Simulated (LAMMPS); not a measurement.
Atomistic model of a symmetric tilt boundary about [001] in Ni (fcc), boundary plane (510) of one grain on (5-10) of the other.

Computed with machine-learned potential (static), pair style snap, file Ni_Zuo_JPCA2020.quadratic.snap (LAMMPS).

```
Property                                               Result
------------------------------------  -----------------------
boundary energy (lowest found)                      1.34 J/m²
excess volume                                          0.21 Å
Σ                                                          13
rotation about the axis                               22.62 °
disorientation (full cubic symmetry)                  22.62 °
largest excess energy of an atom                      0.35 eV
lattice constant at 0 K                               3.521 Å
cost                                  roughly 11 core-minutes
```

Potential: file Ni_Zuo_JPCA2020.quadratic.snap of the LAMMPS distribution; its header cites Y. Zuo, C. Chen, X, Li, Z. Deng, Y. Chen, J. Behler, G. Csányi, A. V. Shapeev, A. P. Thompson, M. A. Wood, S. P. Ong, "Performance and Cost Assessment of Machine Learning Interatomic Potentials" J. Phys. Chem. A 124, 4, 731-745 (2020).
